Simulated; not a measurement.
Input:

```yaml
crystal:
  lattice:
    - [5.02211, 0.00000, 0.00000]
    - [-2.51105, 4.34927, 0.00000]
    - [0.00000, 0.00000, 5.59293]
  atoms:
    - { symbol: Si, position: [0.48005, 0.48005, 0.00000] }
    - { symbol: Si, position: [0.51995, 0.00000, 0.66667] }
    - { symbol: Si, position: [0.00000, 0.51995, 0.33333] }
    - { symbol: O, position: [0.41524, 0.16567, 0.86626] }
    - { symbol: O, position: [0.83433, 0.24957, 0.53292] }
    - { symbol: O, position: [0.16567, 0.41524, 0.13374] }
    - { symbol: O, position: [0.58476, 0.75043, 0.80041] }
    - { symbol: O, position: [0.24957, 0.83433, 0.46708] }
    - { symbol: O, position: [0.75043, 0.58476, 0.19959] }
```

No spin polarisation.

Calculations: DFT with PBE, PAW potentials and a 420 eV plane-wave cutoff, no spin-orbit coupling. Γ-centred 8×8×6 mesh, Fermi–Dirac width 0.05 eV.

Task: What gap character does the calculation give?

Result: Indirect, M → Γ.

Task: Estimate the smallest direct gap.

Result: 5.96 eV.

The cells carry an imposed strain or load. Whether these cells are dynamically stable was not tested. The cell was made from SiO2 (space group P3_221, No. 154) by this change: uniaxial strain ε_zz = +1.50 %.
